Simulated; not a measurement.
System: O vacancy in orthorhombic SrSnO3 (charge state +2). Computed with PBE, PAW (plane waves to 420 eV).

Settings: 80 host sites, the relaxed PBE lattice, one k-point at (0.250, 0.250, 0.250), smearing 0.01 eV, spin-restricted, no image-charge correction. No zero-point or tunnelling terms. The charge state is imposed; whether it is stable for some Fermi level was not computed. Forms of the defect that were not tried may lie lower.

Barriers: single points on a 2×2×2 k-point mesh shifted by half a step at the bands' geometries.

The step: one O atom jumps into the vacancy from a nearby O site. Atoms about the jump, Cartesian Å from the middle of the jump, before and after:

| atom | x0 | y0 | z0 | x1 | y1 | z1 |
|---|---|---|---|---|---|---|
| O1 | 0.20 | -0.30 | -1.34 | -0.20 | 0.30 | 1.34 |
| Sn2 | -1.60 | -0.05 | -0.38 | -1.65 | 0.02 | -0.10 |
| Sr3 | 1.63 | -2.08 | -0.29 | 1.63 | -2.15 | -0.19 |
| Sr4 | 1.35 | 2.10 | -0.27 | 1.29 | 2.09 | -0.11 |
| O5 | -1.25 | 1.97 | -0.54 | -1.26 | 1.94 | -0.70 |
| O6 | 2.57 | 0.28 | 1.01 | 2.63 | 0.26 | 1.00 |
| O7 | -1.56 | -2.00 | 0.26 | -1.42 | -2.01 | 0.12 |
| Sn8 | 1.58 | -0.08 | 2.79 | 1.43 | -0.04 | 2.68 |
| O9 | 1.19 | -2.00 | 2.19 | 1.29 | -2.07 | 2.28 |
| O10 | 3.08 | -0.34 | -1.86 | 2.91 | -0.42 | -1.79 |
| Sn11 | 1.42 | -0.03 | -3.10 | 1.53 | -0.01 | -3.26 |
| O12 | -2.75 | -0.40 | -1.96 | -2.64 | -0.34 | -1.87 |
| O13 | 1.53 | 2.02 | -2.73 | 1.49 | 1.95 | -2.62 |
| O14 | -2.98 | 0.37 | 1.09 | -3.25 | 0.34 | 1.04 |

Problem. Give the saddle-point geometry and the barrier.

Solution. 
```csv
atom,x,y,z
O1,0.29,-0.13,-0.13
Sn2,-1.65,-0.04,-0.25
Sr3,1.64,-2.11,-0.27
Sr4,1.29,2.08,-0.18
O5,-1.42,2.03,-0.63
O6,2.79,0.37,1.13
O7,-1.79,-2.08,0.23
Sn8,1.58,-0.08,2.72
O9,1.25,-2.03,2.21
O10,3.03,-0.37,-1.85
Sn11,1.52,0.00,-3.22
O12,-2.63,-0.32,-1.98
O13,1.48,1.97,-2.65
O14,-3.01,0.40,1.16
```
It lies 0.65 eV above the start and 0.65 eV above the end. The program found a first-order saddle point.
